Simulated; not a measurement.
# Phonons of cubic perovskite TiPbO₃ at temperature

Method: the stochastic self-consistent harmonic approximation in a 2×2×2 supercell, PBEsol. The cell was generated from a structure type, relaxed within its symmetry, and need not be the phase found at ambient conditions. Spin-orbit coupling is not included. The cell is fixed at its relaxed static size. Melting and transitions to other phases are not modelled. No magnetic order is allowed for. Frequencies in cm⁻¹ at q = (0.00, 0.00, 0.50) (fractions of the primitive reciprocal vectors), each column in ascending order, rows equal in every column written once; i marks an imaginary mode. The auxiliary (Gaussian) frequencies are positive by construction; the free-energy Hessian decides stability.

| harmonic | Gaussian 100 K | Hessian 100 K | Gaussian 300 K | Hessian 300 K | Gaussian 800 K | Hessian 800 K |
|---|---|---|---|---|---|---|
| 35 | 52 | 50 | 56 | 53 | 65 | 60 |
| 43 | 113 | 110 | 114 | 110 | 118 | 112 |
| 43 | 145 | 142 | 150 | 144 | 157 | 148 |
| 106 | 145 | 142 | 150 | 144 | 157 | 148 |
| 159 | 209 | 204 | 215 | 207 | 241 | 226 |
| 263 | 278 | 264 | 279 | 263 | 285 | 265 |
| 266 | 279 | 276 | 282 | 276 | 292 | 281 |
| 281 | 289 | 287 | 290 | 286 | 297 | 290 |
| 458 | 482 | 477 | 482 | 474 | 492 | 475 |
| 493 | 499 | 489 | 498 | 486 | 501 | 482 |
| 699 | 701 | 673 | 697 | 662 | 700 | 654 |

| Quantity | Result |
|---|---|
| pressure at 100 K in this cell | 2.38 ± 0.05 GPa |
| pressure at 300 K in this cell | 3.02 ± 0.05 GPa |
| pressure at 800 K in this cell | 5.34 ± 0.10 GPa |
| pressure near 100 K by path-integral sampling of the fitted surface | 3.24 GPa |
| pressure near 300 K by path-integral sampling of the fitted surface | 3.52 GPa |
| pressure near 800 K by path-integral sampling of the fitted surface | 5.95 GPa |
| static pressure | 0.00 GPa |

Over all wave vectors of the supercell the softest harmonic mode is 158i cm⁻¹ at q = (0.00, 0.00, 0.00); the softest of the Hessian is 16 cm⁻¹ at q = (0.00, 0.00, 0.00) at 100 K (error 6; the run's verdict: undecided), 46 cm⁻¹ at q = (0.00, 0.00, 0.00) at 300 K (error 2; the run's verdict: stable), 60 cm⁻¹ at q = (0.00, 0.50, 0.50) at 800 K (error 4; the run's verdict: stable). A stable verdict is local, and a supercell this small can stiffen soft modes, so the symmetric phase can look stable where the real crystal is distorted.
